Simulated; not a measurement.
H2 on the (0001) surface of alpha quartz (every outer O closed by H; a constructed slab, bottom: O), one in a cell of 22 Å², energies for each. Energies are against H2(g), without zero-point or thermal terms; each row is named by its start (#2, #3: further inequivalent places of a kind).

Host crystal: alpha quartz, with a band gap (PBE, scalar-relativistic without spin-orbit coupling).

The numbers are results of PBE with D3(BJ) dispersion (plane waves to 420 eV, PAW), not measurements.

Slab: 23 atoms, 9.4 Å thick at the start with caps and adatoms under the adsorbate (thin: gaps and levels are the slab's own); k 5x5x1, smearing 0.01 eV, dipole-corrected; 10 atoms held, the rest relaxed; each run with such symmetry as its start has; no spin, no spin-orbit, no U.

A negative adsorption energy means that the adsorbate is more stable on the surface than in its reference. Starts that drift may end in the same place. Heights count from the host atoms within 0.3 Å of the top one.

```tsv
starting site	E_ads (eV)	height (Å)	nearest host atom (Å)	bonded to	change of the vacuum step (eV)	lateral drift (Å)
top H	-0.06	2.78	H 2.76	none within bonding distance	-0.02	0.9
top O	-0.04	2.74	O 2.71	none within bonding distance	0.05	0.7
top H #2	-0.09	1.83	H 2.77	none within bonding distance	-0.06	2.3
```
